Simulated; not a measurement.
Effect of B → Rh on BN

Consider BN in the h-BN type structure (space group P6_3/mmc, No. 194; a = 2.4998 Å, c = 6.4129 Å; layered, stacked along the Cartesian z axis).

Now apply this change: Rh takes the place of B on all its sites; the structure is relaxed again.

Calculations: PBEsol-D3(BJ)/PAW, no spin-orbit coupling, earlier PAW set. k-mesh 16×16×8 (Γ-centred); smearing 0.05 eV (Fermi–Dirac), for the changed cell.

```json
[
 {"quantity": "lattice parameter a", "base": "2.500 Å", "changed": "3.245 Å", "shift": "+0.745 Å"},
 {"quantity": "c/a ratio", "base": "2.565", "changed": "1.919", "shift": "-0.646"},
 {"quantity": "space group", "base": "P6_3/mmc (No. 194)", "changed": "P6_3/mmc (No. 194)", "shift": "–"},
 {"quantity": "shortest interatomic distance", "base": "1.443 Å", "changed": "1.873 Å", "shift": "+0.430 Å"},
 {"quantity": "band gap", "base": "4.08 eV", "changed": "zero", "shift": "–"}
]
```

Cost of the whole job for the changed cell (relaxation, final SCF and bands): around 120 core-seconds (rough).

Whether these cells are dynamically stable was not tested. As relaxed here, RhN is a hypothetical phase, not in the database extracts checked. All final runs are without spin polarisation. The RhN cell changed shape markedly on relaxing, but kept the parent's space group and its flat layers with three neighbours per atom.
